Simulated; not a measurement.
Electronic density of states of amorphous silicon (Si$_{144}$), density 2.30 g/cm³, on a 2×2×2 Γ-centred mesh with a Gaussian width of 0.1 eV; energies count from the Fermi level. Cell and mesh are small, so fine structure isn't converged. Method: PBE, scalar-relativistic without spin-orbit coupling (plane waves to 420 eV, PAW). Sampling: a 2×2×2 Γ-centred mesh; Fermi-Dirac width 0.05 eV; no spin polarisation. The levels at the Fermi energy are partly filled. A closed spacing in one fast-quenched cell at PBE doesn't show the material to be a metal.

It comes from a first-principles melt-quench run, relaxed afterwards. The hot cell started wider than the set density and was brought back towards it in steps. It is a model cell: composition and starting density were chosen by hand, and all elements were melted together. No dispersion term was used. Its density started from a set value of 2.33 and ended at 2.30 g/cm³. The simulated quench (nominally 110 K/ps over its main leg) is rapid and tends to freeze in more defects than a deposited or slowly cooled glass has. Values belong to this one cell and scatter from quench to quench. The volume was free in the relaxation, at fixed shape. Stress components on the final sampling reach 1.0 GPa. On a 2×2×2 Γ-centred mesh force components of up to 0.23 eV/Å stay, since the relaxation ran on the zone centre alone. Cycles of charging lowered its energy after that relaxation.

| E - EF (eV) | states/(eV atom) |
|---|---|
| -12.00 | 0.10 |
| -11.90 | 0.11 |
| -11.80 | 0.13 |
| -11.70 | 0.15 |
| -11.60 | 0.17 |
| -11.50 | 0.16 |
| -11.40 | 0.14 |
| -11.30 | 0.14 |
| -11.20 | 0.17 |
| -11.10 | 0.20 |
| -11.00 | 0.24 |
| -10.90 | 0.25 |
| -10.80 | 0.23 |
| -10.70 | 0.22 |
| -10.60 | 0.21 |
| -10.50 | 0.24 |
| -10.40 | 0.25 |
| -10.30 | 0.27 |
| -10.20 | 0.26 |
| -10.10 | 0.26 |
| -10.00 | 0.29 |
| -9.90 | 0.30 |
| -9.80 | 0.31 |
| -9.70 | 0.30 |
| -9.60 | 0.28 |
| -9.50 | 0.30 |
| -9.40 | 0.30 |
| -9.30 | 0.29 |
| -9.20 | 0.28 |
| -9.10 | 0.27 |
| -9.00 | 0.29 |
| -8.90 | 0.27 |
| -8.80 | 0.24 |
| -8.70 | 0.24 |
| -8.60 | 0.27 |
| -8.50 | 0.30 |
| -8.40 | 0.29 |
| -8.30 | 0.28 |
| -8.20 | 0.27 |
| -8.10 | 0.29 |
| -8.00 | 0.27 |
| -7.90 | 0.26 |
| -7.80 | 0.26 |
| -7.70 | 0.26 |
| -7.60 | 0.24 |
| -7.50 | 0.25 |
| -7.40 | 0.29 |
| -7.30 | 0.28 |
| -7.20 | 0.26 |
| -7.10 | 0.26 |
| -7.00 | 0.26 |
| -6.90 | 0.26 |
| -6.80 | 0.26 |
| -6.70 | 0.25 |
| -6.60 | 0.25 |
| -6.50 | 0.27 |
| -6.40 | 0.27 |
| -6.30 | 0.26 |
| -6.20 | 0.28 |
| -6.10 | 0.29 |
| -6.00 | 0.27 |
| -5.90 | 0.30 |
| -5.80 | 0.30 |
| -5.70 | 0.28 |
| -5.60 | 0.28 |
| -5.50 | 0.27 |
| -5.40 | 0.27 |
| -5.30 | 0.29 |
| -5.20 | 0.28 |
| -5.10 | 0.28 |
| -5.00 | 0.29 |
| -4.90 | 0.28 |
| -4.80 | 0.29 |
| -4.70 | 0.30 |
| -4.60 | 0.32 |
| -4.50 | 0.34 |
| -4.40 | 0.39 |
| -4.30 | 0.40 |
| -4.20 | 0.40 |
| -4.10 | 0.41 |
| -4.00 | 0.44 |
| -3.90 | 0.46 |
| -3.80 | 0.46 |
| -3.70 | 0.47 |
| -3.60 | 0.48 |
| -3.50 | 0.51 |
| -3.40 | 0.49 |
| -3.30 | 0.50 |
| -3.20 | 0.53 |
| -3.10 | 0.54 |
| -3.00 | 0.55 |
| -2.90 | 0.56 |
| -2.80 | 0.56 |
| -2.70 | 0.59 |
| -2.60 | 0.60 |
| -2.50 | 0.59 |
| -2.40 | 0.59 |
| -2.30 | 0.59 |
| -2.20 | 0.60 |
| -2.10 | 0.59 |
| -2.00 | 0.60 |
| -1.90 | 0.59 |
| -1.80 | 0.59 |
| -1.70 | 0.58 |
| -1.60 | 0.58 |
| -1.50 | 0.59 |
| -1.40 | 0.56 |
| -1.30 | 0.50 |
| -1.20 | 0.46 |
| -1.10 | 0.43 |
| -1.00 | 0.38 |
| -0.90 | 0.31 |
| -0.80 | 0.26 |
| -0.70 | 0.26 |
| -0.60 | 0.25 |
| -0.50 | 0.25 |
| -0.40 | 0.22 |
| -0.30 | 0.17 |
| -0.20 | 0.15 |
| -0.10 | 0.12 |
| 0.00 | 0.09 |
| 0.10 | 0.07 |
| 0.20 | 0.06 |
| 0.30 | 0.10 |
| 0.40 | 0.17 |
| 0.50 | 0.23 |
| 0.60 | 0.26 |
| 0.70 | 0.31 |
| 0.80 | 0.36 |
| 0.90 | 0.41 |
| 1.00 | 0.43 |
| 1.10 | 0.44 |
| 1.20 | 0.47 |
| 1.30 | 0.51 |
| 1.40 | 0.50 |
| 1.50 | 0.51 |
